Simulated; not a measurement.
```xyz
128
Lattice="11.4955 -0.0633 0.0037 -5.8021 10.0193 0.0338 0.0013 0.0341 9.2127" Properties=species:S:1:pos:R:3 pbc="T T T"
B     -0.0260     1.6168    -0.0600
Al    -0.1381     1.6699     4.5381
Al    -1.4825     4.1701    -0.0522
B     -1.3205     4.0967     4.7016
Al    -2.9667     6.6716     0.1121
Al    -2.8648     6.6922     4.6118
Al    -4.4092     9.2168     0.2344
Al    -4.3820     9.2103     4.2813
B      2.8035     1.6528    -0.0148
Al     3.0440     1.7016     4.5920
Al     1.4076     4.1342    -0.3667
Al     1.3666     4.2401     4.8536
B      0.0023     6.8063     0.0488
B      0.1078     6.7492     4.6901
Al    -1.4154     9.1954     0.0461
B     -1.3267     9.2609     4.6281
B      5.8150     1.5788    -0.0593
B      5.8528     1.5071     4.5019
Al     4.4326     4.0296     0.0343
B      3.9357     4.3609     4.8281
Al     2.8217     6.7804     0.0767
B      2.7013     6.7805     4.7200
B      1.3326     9.1639     0.0319
B      1.3963     9.2119     4.5817
Al     8.5479     1.5376    -0.0845
B      8.5952     1.4538     4.6160
B      7.0832     3.9868     0.1251
Al     7.0914     4.1050     4.3969
B      5.7396     6.6160     0.1238
B      5.5144     6.7099     4.6600
Al     4.2616     9.1600     0.1188
B      4.1316     9.1543     4.6099
B      1.2793     0.8083     2.2610
Al     1.4387     0.9539     6.8931
Al    -0.0065     3.2828     2.2168
B     -0.0283     3.1443     6.9618
Al    -1.4060     5.8653     2.3821
Al    -1.3279     5.8279     6.8918
B     -2.5453     8.2509     2.5596
Al    -2.9210     8.4696     6.8858
Al     4.3880     0.7679     2.2366
B      4.4100     0.8753     6.8518
Al     2.8826     3.2840     2.2601
B      2.8664     3.1437     6.9862
Al     1.4350     5.9237     2.3666
B      1.3655     6.3356     7.0092
B      0.0480     8.3405     2.3592
Al    -0.0193     8.4889     6.8959
B      7.2378     0.6757     2.2798
B      7.1274     0.7530     6.7516
B      5.8395     3.1240     2.2816
Al     5.6920     3.2040     6.8227
Al     4.3847     5.7861     2.4189
Al     4.1922     5.8439     6.9276
B      2.8356     8.3405     2.4592
Al     2.7878     8.5392     6.8777
B      9.9155     0.6055     2.3646
B     10.0491     0.8085     6.8391
Al     8.5753     3.1170     2.3401
Al     8.5918     3.2410     6.7518
B      7.0504     6.3223     2.4936
Al     7.0693     5.7960     6.9868
B      5.5384     8.3784     2.4629
Al     5.6919     8.3799     6.8620
N     -0.1100     1.4720     1.6592
N     -0.2119     1.7040     6.3809
N     -1.5087     4.1796     1.7477
N     -1.2150     4.0561     6.3269
N     -3.0328     6.8641     2.0382
N     -2.8809     6.6909     6.4387
N     -4.6258     9.2721     2.0903
N     -4.3599     9.2979     6.1864
N      2.7193     1.4978     1.5968
N      3.1131     1.6930     6.4388
N      1.4620     4.2424     1.5930
N      1.4271     3.7465     6.6337
N      0.0175     6.8823     1.6786
N      0.1509     6.7310     6.2683
N     -1.3978     8.9548     1.8952
N     -1.4611     9.3970     6.2524
N      5.9522     1.5522     1.5813
N      5.8194     1.4810     6.1994
N      4.5198     3.9840     1.8532
N      4.0505     4.0872     6.3259
N      2.9213     6.8876     1.9084
N      2.6454     6.7207     6.3419
N      1.3636     9.1604     1.8133
N      1.3651     9.3660     6.1417
N      8.6288     1.2969     1.7960
N      8.5681     1.4299     6.2642
N      7.0461     3.9303     1.7066
N      7.1028     4.1683     6.2246
N      5.8241     6.8295     1.7794
N      5.6448     6.6834     6.1842
N      4.1801     9.1056     1.9875
N      4.2675     9.3567     6.2098
N      1.4475     1.0121     3.8224
N      1.4103     0.9941     8.7454
N     -0.1013     3.4442     4.0731
N     -0.1071     3.1138     8.5734
N     -1.2533     5.7773     4.2534
N     -1.2764     6.0338     8.7744
N     -2.6067     8.4687     4.0299
N     -2.9498     8.4334     8.7261
N      4.5625     0.7001     4.0748
N      4.3746     0.9638     8.5722
N      2.9520     3.5205     4.1256
N      2.9491     3.1355     8.5834
N      1.4195     6.0496     4.2316
N      1.2894     6.0569     8.4984
N      0.0451     8.3441     4.0753
N      0.1104     8.3219     8.7550
N      7.2220     0.7204     3.9694
N      6.9992     0.6750     8.5076
N      5.8272     2.9247     3.8470
N      5.9132     3.1372     8.6934
N      4.1435     5.8476     4.3147
N      4.3889     5.9045     8.8065
N      2.7669     8.3421     4.1303
N      2.6519     8.5613     8.7223
N      9.8556     0.6278     3.9724
N     10.1924     0.8305     8.4762
N      8.7972     3.1835     4.2214
N      8.4097     3.4054     8.6688
N      6.8932     6.0381     3.9527
N      6.9612     5.6981     8.8688
N      5.4009     8.2245     4.0506
N      5.6881     8.1265     8.7389
```

The mixing enthalpy is taken against the end members in the wurtzite type (which need not be the stable form of BN), relaxed in the same cell and mesh.

All values below come from PBE (plane waves to 420 eV, PAW). Scalar-relativistic, without spin–orbit coupling; PBE gaps are too small against experiment. Its k-point mesh 2×2×2, Fermi–Dirac width 0.01 eV.

### Question
Give the composition and order of this alloy cell, and its volume, bond lengths, mixing enthalpy and gap.

### Answer
A 128-atom cell of (B,Al)N started in the wurtzite structure, site fractions B 0.500, Al 0.500, short-range order +0.01 among the nearest mixed sites of the first mixed sublattice (0 is random, a negative value favours unlike neighbours), space group P1 at the end.
volume per atom: 8.26 Å³
Al–N bonds (within 1.22 times the sum of covalent radii): 1.873 Å on average, from 1.798 to 2.252 (130)
B–N bonds (within 1.22 times the sum of covalent radii): 1.628 Å on average, from 1.472 to 1.838 (124)
mixing enthalpy per site of the mixed sublattice: 531 meV
departure of the mean lattice parameter from Vegard's line: +0.7 %
PBE gap over the mesh and listed points off it: 3.38 eV
